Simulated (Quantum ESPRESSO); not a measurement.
**Habitual settings against a tight run: La2Tl3Sn3 (Pmmm, 8 atoms in the cell)**

Self-consistent single point.

```xyz
8
Lattice="4.8373 0.0000 0.0000 0.0000 4.8685 0.0000 0.0000 0.0000 9.9056" Properties=species:S:1:pos:R:3 pbc="T T T"
La     0.0000     0.0000     2.5568
La     0.0000     0.0000     7.3487
Tl     0.0000     2.4342     0.0000
Tl     2.4187     0.0000     4.9528
Tl     2.4187     0.0000     0.0000
Sn     2.4187     2.4342     2.5261
Sn     2.4187     2.4342     7.3794
Sn     0.0000     2.4342     4.9528
```

Method of the run: LDA (PZ), GBRV 1.5 ultrasoft (LDA) pseudopotentials (plane waves; Quantum ESPRESSO 7.5).

Base settings: ecutwfc = 40 Ry; ecutrho = 200 Ry; occupations = smearing; smearing = marzari-vanderbilt; degauss = 0.0073499 Ry; potentials = {La: la_lda_v1.uspp.F.UPF, Tl: tl_lda_v1.2.uspp.F.UPF, Sn: sn_lda_v1.4.uspp.F.UPF}; K_POINTS = automatic 3 3 2 0 0 0; conv_thr = 1e-09 Ry.

Tight run (finer mesh or higher cutoff; not a proven limit): ecutwfc: 40 Ry → 56 Ry; ecutrho: 200 Ry → 280 Ry; conv_thr: 1e-09 Ry → 7.3e-11 Ry; K_POINTS: automatic 3 3 2 0 0 0 → automatic 5 5 3 0 0 0. It gave Fermi level (on the code's own zero) 10.96 eV; pressure -5.73 GPa; largest force (vector length) 0.091 eV/Å.

Quick runs, as changes from the base:
- A: the base itself
- B: K_POINTS: automatic 3 3 2 0 0 0 → automatic 4 4 4 1 1 1
- C: ecutwfc: 40 Ry → 24 Ry; ecutrho: 200 Ry → 120 Ry; K_POINTS: automatic 3 3 2 0 0 0 → automatic 3 3 3 1 1 1
- D: ecutwfc: 40 Ry → 28 Ry; ecutrho: 200 Ry → 140 Ry; degauss: 0.0073499 Ry → 0.036749 Ry; conv_thr: 1e-09 Ry → 7.3e-05 Ry; K_POINTS: automatic 3 3 2 0 0 0 → automatic 4 4 4 0 0 0
- E: ecutwfc: 40 Ry → 24 Ry; ecutrho: 200 Ry → 120 Ry; K_POINTS: automatic 3 3 2 0 0 0 → automatic 1 1 1 0 0 0
- F: ecutwfc: 40 Ry → 32 Ry; ecutrho: 200 Ry → 160 Ry; conv_thr: 1e-09 Ry → 7.3e-05 Ry; K_POINTS: automatic 3 3 2 0 0 0 → automatic 2 2 2 1 1 1

Energies are extrapolated to zero smearing width, which holds to low order in the width alone (under cold and Methfessel-Paxton smearing the free energy itself is taken).

Dashes: pressure of D, F, not trusted under this conv_thr with d or f elements.

The count of work is k-points × plane waves × bands × iterations; it is no time. Core times come from one kind of shared machine and are given to one figure; runs under 30 s give none.

The starting cell comes from a database of computed structures (which also holds hypothetical and non-ambient phases and stackings), without a prior relaxation at this level. Its lattice was rescaled by a random factor within 2.5 % of one. In the base run, with a pressure of about -6 GPa the cell is away from its equilibrium volume at this level. Without a gap this mesh is coarse (it stands for a supercell whose shortest vector is 15 Å).

```tsv
run	energy less tight (meV/atom)	pressure less tight (GPa)	largest miss in a force vector (eV/Å)	count of work / tight	core time / tight (rough)
A	17.0	-0.58	0.102	0.20	0.3
B	73.3	0.11	0.070	0.22	0.3
C	770.9	-11.36	0.402	0.11	0.1
D	341.2	–	0.066	0.27	0.3
E	1616.2	-8.64	0.421	0.014	0.07
F	175.6	–	0.302	0.013	0.08
```

Among the runs at the tight run's level, the energy misses run from 17.0 to 1616.2 meV/atom.
